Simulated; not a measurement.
## A computed series for C: response to strain

Base system: C in the graphite type structure (space group P6_3/mmc, No. 194; a = 2.4650 Å, c = 6.7305 Å; layered, stacked along the Cartesian z axis). Axes: x lies along a and z along c of the hexagonal cell.

Strains are applied to the cell and any free atomic positions relax; under biaxial strain the out-of-plane vector relaxes too.

The values are results of PBE-D3(BJ)/PAW, no spin-orbit coupling, not measurements.

Notes on the quantities. pressure: mean of the normal stresses.

```json
[
 {"case": "base", "pressure": "0.0 GPa", "volume per atom": "8.85 Å³"},
 {"case": "biaxial strain +0.38 %, plane normal [001]", "pressure": "-3.2 GPa", "volume per atom": "8.93 Å³"},
 {"case": "biaxial strain +1.24 %, plane normal [001]", "pressure": "[?]", "volume per atom": "9.10 Å³"},
 {"case": "biaxial strain +4.74 %, plane normal [001]", "pressure": "-31.7 GPa", "volume per atom": "[?]"},
 {"case": "isotropic strain −5.16 %", "pressure": "61.0 GPa", "volume per atom": "7.55 Å³"},
 {"case": "isotropic strain −2.67 %", "pressure": "28.0 GPa", "volume per atom": "8.16 Å³"},
 {"case": "isotropic strain −1.35 %", "pressure": "[?]", "volume per atom": "8.50 Å³"},
 {"case": "isotropic strain +1.62 %", "pressure": "-12.8 GPa", "volume per atom": "9.29 Å³"},
 {"case": "isotropic strain +1.91 %", "pressure": "[?]", "volume per atom": "9.37 Å³"},
 {"case": "uniaxial strain ε_zz = +0.28 %", "pressure": "0.0 GPa", "volume per atom": "8.88 Å³"}
]
```

**Question.** Fill in the withheld entries from the trend.

**Answer.** 
- biaxial strain +1.24 %, plane normal [001], pressure: -10.1 GPa
- biaxial strain +4.74 %, plane normal [001], volume per atom: 9.84 Å³
- isotropic strain −1.35 %, pressure: 13.0 GPa
- isotropic strain +1.91 %, pressure: -14.8 GPa

A case with no gap was solved on a k-mesh chosen for an insulator, which is coarse for it. Relaxations started from symmetric cells, and stability against distortions was not tested. Competing phases were not computed, and the real material may leave this structure well within this range.
